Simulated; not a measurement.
A structure of LaB6 (0 0 1) on rock-salt MgO (0 0 1) (film strained to the substrate, started from cuts of the bulks and a machine-learned relaxation; slabs Mg16O16 and La3B12, which can lie off the formulas) off equilibrium:

```yaml
crystal:
  lattice:
    - [4.25362, 0.00000, -0.00048]
    - [0.00000, 4.25362, -0.00070]
    - [-1.77552, 0.34978, 28.44385]
  atoms:
    - { symbol: Mg, position: [0.05217, 0.98988, 0.12138] }
    - { symbol: Mg, position: [0.55150, 0.48986, 0.12159] }
    - { symbol: Mg, position: [0.52535, 0.99603, 0.04718] }
    - { symbol: Mg, position: [0.02154, 0.49609, 0.04654] }
    - { symbol: Mg, position: [0.11320, 0.97737, 0.27122] }
    - { symbol: Mg, position: [0.61295, 0.47742, 0.27127] }
    - { symbol: Mg, position: [0.58233, 0.98362, 0.19662] }
    - { symbol: Mg, position: [0.08185, 0.48362, 0.19652] }
    - { symbol: Mg, position: [0.17594, 0.96495, 0.42050] }
    - { symbol: Mg, position: [0.67526, 0.46527, 0.42064] }
    - { symbol: Mg, position: [0.64440, 0.97128, 0.34601] }
    - { symbol: Mg, position: [0.14405, 0.47113, 0.34596] }
    - { symbol: Mg, position: [0.24618, 0.95451, 0.56928] }
    - { symbol: Mg, position: [0.74088, 0.45816, 0.57042] }
    - { symbol: Mg, position: [0.70931, 0.96006, 0.49574] }
    - { symbol: Mg, position: [0.20776, 0.45942, 0.49543] }
    - { symbol: O, position: [0.55278, 0.98976, 0.12283] }
    - { symbol: O, position: [0.05202, 0.48976, 0.12268] }
    - { symbol: O, position: [0.02352, 0.99631, 0.04369] }
    - { symbol: O, position: [0.52246, 0.49588, 0.04882] }
    - { symbol: O, position: [0.61330, 0.97742, 0.27134] }
    - { symbol: O, position: [0.11301, 0.47736, 0.27129] }
    - { symbol: O, position: [0.08245, 0.98361, 0.19657] }
    - { symbol: O, position: [0.58217, 0.48361, 0.19684] }
    - { symbol: O, position: [0.67619, 0.96529, 0.42090] }
    - { symbol: O, position: [0.17535, 0.46501, 0.42057] }
    - { symbol: O, position: [0.14448, 0.97112, 0.34606] }
    - { symbol: O, position: [0.64416, 0.47128, 0.34612] }
    - { symbol: O, position: [0.74871, 0.95747, 0.57330] }
    - { symbol: O, position: [0.23944, 0.45491, 0.56849] }
    - { symbol: O, position: [0.20884, 0.95954, 0.49458] }
    - { symbol: O, position: [0.70746, 0.46020, 0.49474] }
    - { symbol: La, position: [0.93526, 0.01744, 0.67721] }
    - { symbol: La, position: [0.00554, 0.01642, 0.80929] }
    - { symbol: B, position: [0.46956, 0.22159, 0.73590] }
    - { symbol: B, position: [0.46939, 0.81889, 0.73592] }
    - { symbol: B, position: [0.76842, 0.52024, 0.73591] }
    - { symbol: B, position: [0.17109, 0.52008, 0.73592] }
    - { symbol: B, position: [0.48795, 0.51669, 0.77947] }
    - { symbol: B, position: [0.45155, 0.52325, 0.69305] }
    - { symbol: La, position: [0.04914, 0.00490, 0.94176] }
    - { symbol: B, position: [0.53195, 0.21092, 0.88165] }
    - { symbol: B, position: [0.53195, 0.80879, 0.88165] }
    - { symbol: B, position: [0.83101, 0.50986, 0.88167] }
    - { symbol: B, position: [0.23316, 0.50986, 0.88166] }
    - { symbol: B, position: [0.54947, 0.50637, 0.92435] }
    - { symbol: B, position: [0.51380, 0.51341, 0.83814] }
```

All values below come from PBE (plane waves to 420 eV, PAW). Spin–orbit coupling is left out; the runs are not spin-polarised. Its k-point mesh 6×6×1, Fermi–Dirac width 0.05 eV.

What forces act on the atoms (eV/Å, in the order given), and what is the pressure?


```
atom      Fx      Fy      Fz
----  ------  ------  ------
Mg1    0.022   0.000   0.415
Mg2    0.000   0.000   0.284
Mg3    0.098  -0.001   0.310
Mg4   -0.104  -0.001   0.262
Mg5    0.001   0.000   0.017
Mg6    0.004   0.000   0.011
Mg7    0.004   0.000   0.110
Mg8    0.013   0.000   0.118
Mg9    0.005   0.009  -0.043
Mg10   0.017   0.004  -0.055
Mg11   0.002   0.000   0.001
Mg12   0.005   0.002   0.003
Mg13   0.166  -0.083  -0.293
Mg14  -0.170   0.070  -0.092
Mg15   0.037   0.025  -0.328
Mg16  -0.003   0.001  -0.222
O17    0.020   0.000  -0.508
O18   -0.001   0.000  -0.480
O19    0.101   0.000  -0.466
O20   -0.097   0.000   0.192
O21   -0.002   0.000   0.009
O22    0.004   0.001   0.013
O23    0.000   0.000  -0.061
O24    0.007   0.000  -0.076
O25    0.004   0.004  -0.014
O26    0.015   0.007   0.021
O27   -0.001   0.003  -0.028
O28    0.005  -0.001  -0.035
O29    0.125   0.090   0.284
O30   -0.118  -0.099  -0.059
O31    0.035   0.002   0.388
O32   -0.003   0.022   0.369
La33  -0.165   0.012  -0.420
La34  -0.057  -0.014  -0.069
B35    0.009  -0.185   0.296
B36   -0.028   0.132   0.311
B37    0.114  -0.057   0.355
B38   -0.201   0.000   0.263
B39    0.029   0.002   0.951
B40    0.175   0.068  -1.697
La41  -0.087   0.006   0.065
B42   -0.018  -0.158  -0.224
B43   -0.015   0.161  -0.246
B44    0.136   0.000  -0.278
B45   -0.193  -0.003  -0.203
B46    0.120  -0.007   1.768
B47   -0.012  -0.012  -0.922
```

Pressure: -2.41 GPa.
